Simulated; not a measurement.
For CsCl-type AlPd (the high-temperature form), PBE-D3(BJ) (PAW) gives:

- equilibrium lattice constant a = 3.037 Å
- cohesive energy = 4.96 eV/atom

### Question
What does r²SCAN (plane waves, PAW) give for the same quantities?

### Answer

- lattice constant a: 3.052 Å (goes up by 0.5 %)
- cohesive energy: 4.73 eV/atom (falls by 0.23 eV/atom)

Changes are worked out from the printed values.

Unless a cell is named, each level is at its own relaxed cell (PBE-D3(BJ) 14.01, r²SCAN 14.21 Å³/atom).

The crystal itself was run without spin with r²SCAN; a magnetic state was not tried in these runs. The free Pd atom behind the cohesive energy was started without a moment for PBE-D3(BJ) but with 2 μB for r²SCAN, so part of the change in cohesive energy can come from the atom's state.

Caveats: the relaxation could not lower the start's symmetry, so the cell can be a saddle point above a distorted one (PBE-D3(BJ), r²SCAN). The program's density-functional and Hartree–Fock values are scalar-relativistic unless marked +SOC, with PAW data made under PBE.
